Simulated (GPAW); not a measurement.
## Convergence series on SnS2 (P-3m1, 3 atoms in the cell)

```xyz
3
Lattice="3.7096 0.0000 0.0000 -1.8548 3.2126 0.0000 0.0000 0.0000 6.2886" Properties=species:S:1:pos:R:3 pbc="T T T"
Sn     0.0000     0.0000     0.0000
S      0.0000     2.1417     1.4756
S      1.8548     1.0709     4.8130
```

Computed with PBE, GPAW PAW datasets PBE (gpaw-data 1.0.1) (plane waves; GPAW).

The starting cell comes from a database of computed structures (which also holds hypothetical and non-ambient phases and stackings), without a prior relaxation at this level. Its lattice was rescaled by a random factor within 2.5 % of one. The gap on a coarse mesh can be too large, since the mesh may miss the band edges.

Held fixed: mode = pw; ecut = 600 eV; xc = PBE; mesh shift (steps) = 0 0 0; occupations.name = fermi-dirac; occupations.width = 0 eV; nbands = -4; convergence.forces = 0.001 eV/Å; convergence.bands = -2; symmetry.symmorphic = false; symmetry.tolerance = 0.0005; maxiter = 120.

ΔF is the free energy per atom less that of the last row (16 16 8).

The series runs over kpts = 1 1 1; 2 2 1; 3 3 2; 4 4 2; 5 5 3; 6 6 3; 7 7 4; 8 8 4; 10 10 5; 11 11 6; 14 14 7; 16 16 8.

Problem. From which setting on does the largest force stay within 0.005 eV/Å of the last one?

Solution. From kpts = 7 7 4 on; the one before it is off by 0.0089 eV/Å. The value it settles on is 0.058 eV/Å at this level of theory and with the other settings as held.

| kpts | ΔF (meV/atom) | pressure (GPa) | largest force (eV/Å) | gap on the mesh (eV) | k-points | plane waves |
|---|---|---|---|---|---|---|
| 1 1 1 | 4272.3 | 26.95 | 0.137 | – | 1 | 1258 |
| 2 2 1 | 499.0 | 3.42 | 0.160 | – | 2 | 2515 |
| 3 3 2 | 98.2 | 0.77 | 0.163 | 1.943 | 6 | 2515 |
| 4 4 2 | 21.6 | 0.05 | 0.088 | 1.571 | 8 | 2521 |
| 5 5 3 | 6.2 | -0.12 | 0.077 | 1.637 | 12 | 2521 |
| 6 6 3 | 2.1 | -0.17 | 0.067 | 1.533 | 17 | 2521 |
| 7 7 4 | 0.57 | -0.19 | 0.061 | 1.590 | 28 | 2527 |
| 8 8 4 | 0.20 | -0.19 | 0.059 | 1.542 | 35 | 2527 |
| 10 10 5 | 0.03 | -0.20 | 0.058 | 1.541 | 58 | 2533 |
| 11 11 6 | 0.01 | -0.19 | 0.058 | 1.526 | 84 | 2527 |
| 14 14 7 | 0.00 | -0.19 | 0.058 | 1.530 | 144 | 2529 |
| 16 16 8 | 0.00 | -0.20 | 0.058 | 1.526 | 213 | 2533 |

Gaps are taken between levels on the mesh.
